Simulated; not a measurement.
Alloy series in C

The parent structure is C in the diamond structure (space group Fd-3m, No. 227; a = 3.554 Å).

The other end (x = 1) is B in the diamond structure (space group Fd-3m, No. 227): 8.20 Å³/atom, gap zero. This form of boron is hypothetical; real boron is built of icosahedra and lies lower in energy.

B replaces a fraction x of C; each row is one arrangement (x, atoms in the cell, starting space group or random), fully relaxed.

Method: PBEsol, PAW, 420 eV (no spin-orbit coupling).

Candidates:
(a) x(B) = 0.625, 8 atoms, Cm
(b) x(B) = 0.75, 8 atoms, P-4m2
(c) x(B) = 0.5, 4 atoms, R-3m

Notes on the quantities. mixing energy: energy per atom relative to the x-weighted mean of the two diamond-structure ends (to 0.01 eV only: unlike meshes or grids). A negative value does not show stability against real boron and carbon.

Order them by mixing energy, highest first.

(c) x(B) = 0.5, 4 atoms, R-3m (-0.09 eV/atom), (b) x(B) = 0.75, 8 atoms, P-4m2 (-0.29 eV/atom), (a) x(B) = 0.625, 8 atoms, Cm (-0.34 eV/atom)

The cells could relax far from the diamond lattice: in (b), a shrank from 2.77 to 2.37 Å and c grew from 7.85 to 9.64 Å, so the energies include this change of structure and not mixing on a fixed lattice alone. The k-mesh was thinned below the usual density for a cell of low symmetry. Each x is one ordered arrangement in a small cell, which overstates ordering effects compared with a random alloy. No symmetry-breaking start was tried, so stability is untested. Run without spin polarisation: B5C3 (odd electron count).
